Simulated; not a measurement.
This input is the reference run, ZrSe$_{2}$ in the CdI2 type structure (space group P-3m1, No. 164; layered, stacked along the Cartesian z axis), computed with PBE-D3(BJ) (PAW; 420 eV plane waves; without spin-orbit coupling):

Input:
```yaml
crystal:
  lattice:
    - [3.7350753215, 0, 0]
    - [-1.8675376607, 3.2346701135, 0]
    - [0, 0, 6.0315397585]
  atoms:
    - { symbol: Zr, position: [0, 0, 0] }
    - { symbol: Se, position: [0.3333333333, 0.6666666667, 0.2650695506] }
    - { symbol: Se, position: [0.6666666667, 0.3333333333, 0.7349304494] }
basis: { ecutwfc: 420, ecutrho_ratio: 4, xc_grid: 2, fft_grid_basis: typed }
kpoints: { mp_grid: { grid: [14, 14, 8] } }
hamiltonian:
  xc: pbe
  dispersion: d3bj
  pseudopotentials: { kind: paw }
scf: { occupations: { method: fermi_dirac, width: 0.05 }, convergence: { dr2_threshold: 0.0000000003 } }
output: { forces: true, stress: true }
checkpoint: { write: state.ck, write_every: 1000 }
```

Q: Write the input for this change: uniaxial strain ε_xx = +1.00 %, all other strain components held at zero; the atoms relax in the strained cell.

A: 
Input:
```yaml
crystal:
  lattice:
    - [3.7724260747, 0, 0]
    - [-1.8862130373, 3.2346701135, 0]
    - [0, 0, 6.0315397585]
  atoms:
    - { symbol: Zr, position: [0, 0, 0] }
    - { symbol: Se, position: [0.3333333333, 0.6666666667, 0.2650695506] }
    - { symbol: Se, position: [0.6666666667, 0.3333333333, 0.7349304494] }
basis: { ecutwfc: 420, ecutrho_ratio: 4, xc_grid: 2, fft_grid_basis: typed }
kpoints: { mp_grid: { grid: [14, 14, 8] } }
hamiltonian:
  xc: pbe
  dispersion: d3bj
  pseudopotentials: { kind: paw }
scf: { occupations: { method: fermi_dirac, width: 0.05 }, convergence: { dr2_threshold: 0.0000000003 } }
relax: { f_tol: 0.005, max_steps: 50 }
output: { forces: true, stress: true }
checkpoint: { write: state.ck, write_every: 1000 }
```
This is the input that was run.

No phonon test of stability was made. All final runs are without spin polarisation. Gaps under 0.05 eV, about the width of the smearing, are given as zero.
